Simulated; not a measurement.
Subject: the energy of one form of BN over another. The value is E(A) − E(B), in meV per atom.

A: BN (rock salt, Fm-3m), 2 atoms in the cell; this is a structure built by hand that this text hasn't matched to a measured one, k-point mesh 16×16×16 on the run's own vectors.
```xyz
2
Lattice="0.0000 1.7515 1.7515 1.7515 0.0000 1.7515 1.7515 1.7515 0.0000" Properties=species:S:1:pos:R:3 pbc="T T T"
B      0.0000     0.0000     0.0000
N      1.7515     1.7515     1.7515
```

B: BN (zinc blende, F-43m), 2 atoms in the cell, k-point mesh 16×16×16 on the run's own vectors.
```xyz
2
Lattice="0.0000 1.8120 1.8120 1.8120 0.0000 1.8120 1.8120 1.8120 0.0000" Properties=species:S:1:pos:R:3 pbc="T T T"
B      0.0000     0.0000     0.0000
N      0.9060     0.9060     0.9060
```

Plane-wave PAW calculations with the program, its PAW set soft_1, cutoff 420 eV. The structures are at rest with PBE; other levels are single points on them. HSE06 runs on coarser k-point meshes, mended by the PBE difference between the two meshes. Neutral cells; Fermi-Dirac smearing of at most 0.05 eV in the solids, energies taken to zero width. The lattices are those relaxed with PBE, so at other levels the solids can be strained, which adds to the spread. A dispersion term (D3(BJ), or D4 for r2SCAN) was computed beside these levels and is taken off wherever the name lacks it. Static lattices, no vibrational contributions. No phonons were computed, so the higher form may be unstable once its symmetry is let go.

Estimate the value that PBE returns for this input.

1752 meV/atom for A less B, so BN (zinc blende, F-43m) (B) lies lower.

What do the other levels give, and how wide is the spread?


```json
[
 {"Method": "HSE06", "value (meV/atom)": "1872", "less PBE": "120"}
]
```

The levels span 120 meV/atom, from PBE (1752) to HSE06 (1872).
